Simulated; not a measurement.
Start of a relaxation of zinc blende GaSb, (001) cell, strained to InSb (held in plane at the lattice of InSb):

```yaml
crystal:
  lattice:
    - [4.69647, 0.00000, 0.00000]
    - [0.00000, 4.69647, 0.00000]
    - [0.00000, 0.00000, 5.92831]
  atoms:
    - { symbol: Ga, position: [0.00000, 0.00000, 0.00000] }
    - { symbol: Sb, position: [0.50000, 0.00000, 0.25000] }
    - { symbol: Ga, position: [0.50000, 0.50000, 0.50000] }
    - { symbol: Sb, position: [0.00000, 0.50000, 0.75000] }
```

All values below come from PBE (plane waves to 420 eV, PAW). No spin–orbit coupling. Its k-point mesh 7×7×5, Fermi–Dirac width 0.01 eV.

Held fixed: cell quantities a, b, angles; free forces relaxed under 0.01 eV/Å.

Problem. What does it relax into, and how much energy is released?

Solution. The energy falls by 0.006 eV, and the end has space group I-4m2, which the start had and the run cannot lower.

```yaml
crystal:
  lattice:
    - [4.69647, 0.00000, 0.00000]
    - [0.00000, 4.69647, 0.00000]
    - [0.00000, 0.00000, 5.82371]
  atoms:
    - { symbol: Ga, position: [0.00000, 0.00000, 0.00000] }
    - { symbol: Sb, position: [0.50000, 0.00000, 0.25000] }
    - { symbol: Ga, position: [0.50000, 0.50000, 0.50000] }
    - { symbol: Sb, position: [0.00000, 0.50000, 0.75000] }
```
